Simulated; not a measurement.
```
YF3
1.0
    6.34938     0.00000     0.00000
    0.00000     6.85981     0.00000
    0.00000     0.00000     4.35220
Y F
4 12
Direct
  0.63083   0.75000   0.93768
  0.36917   0.25000   0.06232
  0.86917   0.25000   0.43768
  0.13083   0.75000   0.56232
  0.16482   0.43662   0.37917
  0.83518   0.56338   0.62083
  0.33518   0.56338   0.87917
  0.66482   0.43662   0.12083
  0.66482   0.06338   0.12083
  0.33518   0.93662   0.87917
  0.83518   0.93662   0.62083
  0.16482   0.06338   0.37917
  0.52271   0.25000   0.58831
  0.47729   0.75000   0.41169
  0.97729   0.75000   0.08831
  0.02271   0.25000   0.91169
```

No spin polarisation.

All numbers come from PBEsol, scalar-relativistic without spin-orbit coupling. Γ-centred 4×4×6 mesh, Fermi–Dirac width 0.05 eV.

Question: The cell is strained equally along a and b and relaxed along c. Estimate the mean in-plane stress (plane normal [001], compression positive).

Answer: -0.6 GPa.

Question: Estimate the space group.

Answer: Pnma (No. 62).

The cells carry an imposed strain or load. Stability against distortions was not tested. The cell was made from YF$_{3}$ (space group Pnma, No. 62) by this change: biaxial strain +0.30 %, plane normal [001], relaxed out of plane.
